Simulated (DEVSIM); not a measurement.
Structure: TiN/SiO2/n-Si capacitor, at 400 K.

| layer (left to right) | material | thickness (nm) | Nd (cm⁻³) |
|---|---|---|---|
| 1 | SiO2 | 1.80 | - |
| 2 | Si | 370 | 2.4e18 |

Metal gate on the left, work function 4.7 eV. Fixed charge at the semiconductor interface -5.9e10 cm⁻² (in units of +e); interface traps 1.5e12 cm⁻² eV⁻¹, uniform in energy, neutral level at 0.7 of the gap above the valence band.

The device is made up for the run: typed textbook-type constants, with dimensions and the other settings drawn at random. Values at 300 K; Nc and Nv go as T^1.5, mobilities as T to minus their exponent, the gap by Varshni's rule with the affinity fixed.

```
parameter         SiO2        Si
----------------  ----  --------
gap (eV)             9     1.124
affinity (eV)      0.9      4.05
permittivity       3.9      11.7
Nc (cm⁻³)            -   2.86e19
Nv (cm⁻³)            -    3.1e19
Varshni α (eV/K)     -  0.000473
Varshni β (K)        -       636
```

Simulated with DEVSIM: 1D Poisson equation in equilibrium, Boltzmann statistics, complete ionisation; no quantum confinement or tunnelling. Metal contacts follow the ideal Schottky-Mott rule: no Fermi-level pinning, no interface dipoles.

**Question.** Tabulate band edges, carrier densities and field at -0.3 V on the gate.

**Answer.** Energies count from the Fermi level of the right contact; mesh points crowd at the junctions.

```tsv
x (μm)	Ec (eV)	Ev (eV)	n (cm⁻³)	p (cm⁻³)	field (V/cm)
0.000	4.100	-4.900	< 1e2	< 1e2	-1900000
0.0005541	3.993	-5.007	< 1e2	< 1e2	-1900000
0.001053	3.896	-5.104	< 1e2	< 1e2	-1900000
0.001571	3.796	-5.204	< 1e2	< 1e2	-1900000
0.002568	0.560	-0.537	3.9e12	8.2e12	-560000
0.003840	0.491	-0.605	2.9e13	1.1e12	-510000
0.005949	0.391	-0.706	5.2e14	6.2e10	-440000
0.01142	0.208	-0.889	1.1e17	3.0e8	-240000
0.01851	0.116	-0.980	1.5e18	2.1e7	-49000
0.03127	0.101	-0.996	2.4e18	1.4e7	-890
0.05142	0.100	-0.996	2.4e18	1.3e7	≈ 0
0.1037	0.100	-0.996	2.4e18	1.3e7	≈ 0
0.1714	0.100	-0.996	2.4e18	1.3e7	≈ 0
0.2487	0.100	-0.996	2.4e18	1.3e7	≈ 0
0.3117	0.100	-0.996	2.4e18	1.3e7	≈ 0
0.3360	0.100	-0.996	2.4e18	1.3e7	≈ 0
0.3514	0.100	-0.996	2.4e18	1.3e7	≈ 0
0.3600	0.100	-0.996	2.4e18	1.3e7	≈ 0
0.3666	0.100	-0.996	2.4e18	1.3e7	≈ 0
0.3691	0.100	-0.996	2.4e18	1.3e7	≈ 0
0.3706	0.100	-0.996	2.4e18	1.3e7	≈ 0
0.3718	0.100	-0.996	2.4e18	1.3e7	≈ 0
```
